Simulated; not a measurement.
## A computed series for hypothetical P6_422 BAs: pressure series

Start from BAs (space group P6_422, No. 181; a hypothetical phase, not in the database extracts checked).

```
CELL_PARAMETERS angstrom
      3.45873     0.00000     0.00000
     -1.72937     2.99535     0.00000
      0.00000     0.00000     7.48182
ATOMIC_POSITIONS crystal
  B  0.00000 0.50000 0.33333
  B  0.50000 0.50000 0.66667
  B  0.50000 0.00000 0.00000
  As 0.00000 0.50000 0.83333
  As 0.50000 0.50000 0.16667
  As 0.50000 0.00000 0.50000
```

Cell and atoms are relaxed at each pressure.

All numbers come from DFT with PBE, PAW potentials and a 420 eV plane-wave cutoff, spin-orbit coupling left out.

Notes on the quantities. enthalpy: H = E + PV relative to the base's energy.

```json
[
 {"variant": "base", "smallest direct gap": "2.15 eV", "lattice parameter a": "3.459 Å", "enthalpy": "–", "hole mass": "0.19 mₑ along c, 0.45 mₑ across (at Γ)"},
 {"variant": "pressure −2 GPa", "smallest direct gap": "2.12 eV", "lattice parameter a": "3.476 Å", "enthalpy": "-0.16 eV/atom", "hole mass": "0.17 mₑ along c, 0.46 mₑ across (at Γ)"},
 {"variant": "pressure −1 GPa", "smallest direct gap": "2.14 eV", "lattice parameter a": "3.467 Å", "enthalpy": "-0.08 eV/atom", "hole mass": "0.18 mₑ along c, 0.45 mₑ across (at Γ)"},
 {"variant": "pressure 0.3 GPa", "smallest direct gap": "2.16 eV", "lattice parameter a": "3.456 Å", "enthalpy": "+0.02 eV/atom", "hole mass": "0.18 mₑ along c, 0.42 mₑ across (at Γ)"},
 {"variant": "pressure 0.7 GPa", "smallest direct gap": "2.17 eV", "lattice parameter a": "3.453 Å", "enthalpy": "+0.06 eV/atom", "hole mass": "0.18 mₑ along c, 0.43 mₑ across (at Γ)"},
 {"variant": "pressure 1.5 GPa", "smallest direct gap": "2.18 eV", "lattice parameter a": "3.446 Å", "enthalpy": "+0.12 eV/atom", "hole mass": "0.19 mₑ along c, 0.44 mₑ across (at Γ)"},
 {"variant": "pressure 3 GPa", "smallest direct gap": "2.21 eV", "lattice parameter a": "3.434 Å", "enthalpy": "+0.24 eV/atom", "hole mass": "0.20 mₑ along c, 0.44 mₑ across (at Γ)"},
 {"variant": "pressure 5 GPa", "smallest direct gap": "2.24 eV", "lattice parameter a": "3.419 Å", "enthalpy": "+0.40 eV/atom", "hole mass": "0.20 mₑ along c, 0.43 mₑ across (at Γ)"},
 {"variant": "pressure 7.5 GPa", "smallest direct gap": "2.28 eV", "lattice parameter a": "3.402 Å", "enthalpy": "+0.59 eV/atom", "hole mass": "0.21 mₑ along c, 0.42 mₑ across (at Γ)"},
 {"variant": "pressure 10 GPa", "smallest direct gap": "2.32 eV", "lattice parameter a": "3.385 Å", "enthalpy": "+0.78 eV/atom", "hole mass": "0.22 mₑ along c, 0.41 mₑ across (at Γ)"}
]
```

Load acts through the strain it causes; cell and atoms are relaxed under it. Masses are band curvatures over ±0.01 Å⁻¹ around the edge; their uneven steps of a few hundredths of mₑ between neighbouring pressures are numerical scatter, not an effect of pressure. Whether these cells are dynamically stable was not tested. No other phases were tried under pressure. The base started in P3_121 and relaxed to P6_422 at this level.
